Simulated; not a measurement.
Start of a relaxation of (AlN)5/(ZnO)3 wurtzite (10-10) superlattice on GaN:

```xyz
32
Lattice="3.2181 0.0000 0.0000 0.0000 5.2437 0.0000 0.0000 0.0000 21.8468" Properties=species:S:1:pos:R:3 pbc="T T T"
Al     0.0000     0.0000     0.0000
N      0.0000     1.9716     0.0000
Al     1.6091     2.6219     0.8801
N      1.6091     4.5935     0.8801
Al     1.6091     0.0000     2.6402
N      1.6091     1.9716     2.6402
Al     0.0000     2.6219     3.5203
N      0.0000     4.5935     3.5203
Al     0.0000     0.0000     5.2805
N      0.0000     1.9716     5.2805
Al     1.6091     2.6219     6.1605
N      1.6091     4.5935     6.1605
Al     1.6091     0.0000     7.9207
N      1.6091     1.9716     7.9207
Al     0.0000     2.6219     8.8008
N      0.0000     4.5935     8.8008
Al     0.0000     0.0000    10.5610
N      0.0000     1.9716    10.5610
Al     1.6091     2.6219    11.4410
N      1.6091     4.5935    11.4410
Zn     1.6091     0.0000    13.2817
O      1.6091     1.9716    13.2817
Zn     0.0000     2.6219    14.2424
O      0.0000     4.5935    14.2424
Zn     0.0000     0.0000    16.1636
O      0.0000     1.9716    16.1636
Zn     1.6091     2.6219    17.1242
O      1.6091     4.5935    17.1242
Zn     1.6091     0.0000    19.0455
O      1.6091     1.9716    19.0455
Zn     0.0000     2.6219    20.0061
O      0.0000     4.5935    20.0061
```

Level of theory: PBE (plane waves to 420 eV, PAW). No spin–orbit coupling. Its k-point mesh 7×5×1, Fermi–Dirac width 0.01 eV.

Held fixed: cell quantities a, b, angles; free forces relaxed under 0.02 eV/Å.

Question: What does it relax into, and how much energy is released?

Answer: The energy falls by 0.606 eV, and the end has space group Pmn2_1, which the start had and the run cannot lower.

```xyz
32
Lattice="3.2181 0.0000 0.0000 0.0000 5.2437 0.0000 0.0000 0.0000 21.8950" Properties=species:S:1:pos:R:3 pbc="T T T"
Al     0.0000    -0.0119     0.0029
N      0.0000     1.9028     0.0686
Al     1.6091     2.5722     0.8628
N      1.6091     4.5411     0.8129
Al     1.6091    -0.0470     2.6318
N      1.6091     1.9219     2.6708
Al     0.0000     2.5695     3.5183
N      0.0000     4.5436     3.4842
Al     0.0000    -0.0499     5.2904
N      0.0000     1.9216     5.3219
Al     1.6091     2.5720     6.1758
N      1.6091     4.5435     6.1443
Al     1.6091    -0.0524     7.9479
N      1.6091     1.9217     7.9820
Al     0.0000     2.5748     8.8345
N      0.0000     4.5438     8.7954
Al     0.0000    -0.0497    10.6035
N      0.0000     1.9193    10.6534
Al     1.6091     2.6100    11.4634
N      1.6091     4.5247    11.3976
Zn     1.6091    -0.0113    13.2498
O      1.6091     2.0776    13.2244
Zn     0.0000     2.7034    14.2695
O      0.0000     4.7032    14.3355
Zn     0.0000     0.0833    16.2063
O      0.0000     2.0841    16.1455
Zn     1.6091     2.7052    17.1549
O      1.6091     4.7059    17.2157
Zn     1.6091     0.0815    19.0917
O      1.6091     2.0814    19.0257
Zn     0.0000     2.6106    20.1114
O      0.0000     4.6995    20.1368
```
